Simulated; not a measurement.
```
Li
1.0
    3.05804     0.00000     0.00000
   -1.52902     2.64834     0.00000
    0.00000     0.00000    52.45004
Li
21
Direct
  0.00000   0.00000   0.00002
  0.66667   0.33333   0.04765
  0.33333   0.66667   0.09525
  0.00000   0.00000   0.14286
  0.66667   0.33333   0.19046
  0.33333   0.66667   0.23806
  0.00000   0.00000   0.28570
  0.33333   0.66667   0.33335
  0.00000   0.00000   0.38098
  0.66667   0.33333   0.42859
  0.33333   0.66667   0.47619
  0.00000   0.00000   0.52379
  0.66667   0.33333   0.57140
  0.33333   0.66667   0.61903
  0.66667   0.33333   0.66669
  0.33333   0.66667   0.71432
  0.00000   0.00000   0.76192
  0.66667   0.33333   0.80952
  0.33333   0.66667   0.85713
  0.00000   0.00000   0.90473
  0.66667   0.33333   0.95236
```

Computed with PBE (plane waves to 420 eV, PAW). Scalar-relativistic, without spin–orbit coupling. Its k-point mesh 27×27×2, Fermi–Dirac width 0.1 eV.

### Question
Which polytype is this, and how does it compare with the cubic form?

### Answer
Li 21R (hccccch), stacking ACBACBABACBACBCBACBAC, hexagonality 29 %, space group R-3m (a stacking that need not occur in nature); 0 meV/atom against 3C, layer spacing over a = 0.8167 (ideal 0.8165).
